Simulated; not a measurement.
A self-consistent single point of MnCuO2 (Cm, 4 atoms in the cell) with the unnamed code.

Computed with LDA (PW92)+U, default PAW files made with PBE (plane waves; the unnamed code).

The change in words: lattice scaled by 0.98; kpoints.mp_grid.grid: 8 8 4 → 14 14 6. Reference geometry:
```xyz
4
Lattice="2.7737 -1.4392 0.0000 2.7737 1.4392 0.0000 -1.4111 0.0000 5.6723" Properties=species:S:1:pos:R:3 pbc="T T T"
Mn     0.0000     0.0000     0.0500
Cu     2.0681     0.0000     2.8361
O      2.1437     0.0000     4.6514
O      1.9925     0.0000     1.0208
```
Moments meant for the start (each program seeds them in its own way; μB, in the order of the atoms Mn Cu O O): 4.0 0.0 0.0 0.0.

Reference input (self-consistent single point, DFT, LDA (PW92)+U, plane waves, default PAW files made with PBE): basis.ecutwfc = 420 eV; kpoints.mp_grid.grid = 8 8 4; hamiltonian.xc = lda; hamiltonian.pseudopotentials = {kind: paw} (the program's default PAW files); hamiltonian.hubbard.sites = [{species: Mn, l: d, u_eff: 3.9}] eV; hamiltonian.hubbard.projectors = ortho-atomic; magnetization.spin_polarized = true; scf.occupations.method = gaussian; scf.occupations.width = 0.1 eV. This run's input differs from it in these lines:

Unnamed-code input:
```diff
@@ -3,5 +3,5 @@
   lattice:
-    - [2.77368200, -1.43915300, 0.00000000]
-    - [2.77368200, 1.43915300, 0.00000000]
-    - [-1.41113900, 0.00000000, 5.67229200]
+    - [2.71820800, -1.41037000, 0.00000000]
+    - [2.71820800, 1.41037000, 0.00000000]
+    - [-1.38291600, 0.00000000, 5.55884600]
   atoms:
@@ -14,3 +14,3 @@
 kpoints:
-  mp_grid: { grid: [8, 8, 4] }
+  mp_grid: { grid: [14, 14, 6] }
 hamiltonian:
```

The program printed (abridged):

```
SCF iter   1: F=—  HF=-11505.920987 eV  |F-HF|=—  |Δ(HF+E_count)|=         —  Δρ=1.14e-1 (↑1.14e-1 ↓8.10e-2)  dr2=1.55e1  dr2_m=2.41e-1  M=4.011 μB ∫|m|=4.286 μB  β_m=1.00  ethr=3.10e-3  ⟨swp⟩=4.7  Hψ=65115  notcnv=0
all-band conjugate gradients solve this SCF's bands
preconditioner: auto → Kerker (q_TF=auto, 2.763 Å⁻¹)
spin=Collinear: Kerker preconditioning applied to the charge; magnetization (m = ρ↑ − ρ↓) channel mixes plain (no charge-response kernel on spin).
   [... lines left out ...]
Mixer restart at iter 15: flushing history
SCF iter  16: F=-11505.071566 eV  HF=-11505.071567 eV  |F-HF|=8.54e-7  |Δ(HF+E_count)|=   1.32e-7  Δρ=2.66e-5 (↑2.66e-5 ↓2.27e-5)  dr2=7.60e-7  dr2_m=3.02e-9  M=4.000 μB ∫|m|=4.136 μB  β_m=1.00  ethr=9.55e-11  ⟨swp⟩=2.2  Hψ=33469  notcnv=0  κ⁻¹=1.0e0(r=1)
SCF iter  17: F=-11505.071567 eV  HF=-11505.071567 eV  |F-HF|=2.86e-8  |Δ(HF+E_count)|=   1.32e-7  Δρ=4.36e-6 (↑4.36e-6 ↓2.52e-6)  dr2=3.16e-8  dr2_m=4.11e-10  M=4.000 μB ∫|m|=4.136 μB  ethr=9.55e-11  ⟨swp⟩=2.0  Hψ=68709  notcnv=0
SCF 1 converged in 17 iterations: F = -11505.071567 eV  dr2 = 3.16e-8
an eigenvalue changed by more than its tolerance at an iteration that met the thresholds in force, so the SCF went on 2 times, its first undamped step at …
Magnetization: 4.0000 μB (25.0000 up, 21.0000 down)
Absolute magnetization: 4.1460 μB (∫|ρ↑−ρ↓|, with the PAW one-centre terms)
Spin contamination: 0.0804 ħ² per cell (⟨S²⟩ above its minimum at these occupations)
Per-site moments (μB) at R_I (Å): [(3.2633176206285013, 0.7695564654707886), (-0.018227169566716103, 0.7344728105245263), (0.018795536808483403, 0.7344728105245263), (0.030390651218572966, 0.7344728105245263)]
Free energy (F): -11505.071567 eV
Internal energy: -11505.071489 eV  (E = F + TS)
E sigma→0 (E₀):  -11505.071528 eV
   [... lines left out ...]
Fermi energy:    12.271496 eV
   [... lines left out ...]
--- Stress (GPa, compression-positive) ---
        6.432419       0.000000      -2.022640
        0.000000      11.241348       0.000000
       -2.022638       0.000000       9.025089
  P = ⅓ Tr σ = 8.8996 GPa (88.996 kbar)
  The stress holds the Pulay correction. Without it, at fixed plane waves, as pw.x and ABINIT print it: P = 8.1012 GPa
Occupation matrices written to occupation_matrices
```

The run converged in 17 iterations. 

The starting cell comes from a database of computed structures (which also holds hypothetical and non-ambient phases and stackings), without a prior relaxation at this level. Its lattice was rescaled by up to half a per cent. One atom was moved a little off its site on purpose. For this run, on top of that: lattice scaled by 0.98. With one magnetic atom in the cell only a parallel order is possible. With U or open f shells several self-consistent states can exist. With a pressure of about 9 GPa the cell is away from its equilibrium volume at this level. Forces in this geometry exceed 1 eV/Å. The unnamed code's pressure includes its estimate of the finite-basis (Pulay) stress. Without the estimate this run gives 8.10 GPa.

These are the values that this program gave, and no reference: magnets with a U can end in a higher state.

Cost on one core of a shared machine: roughly 4 min.
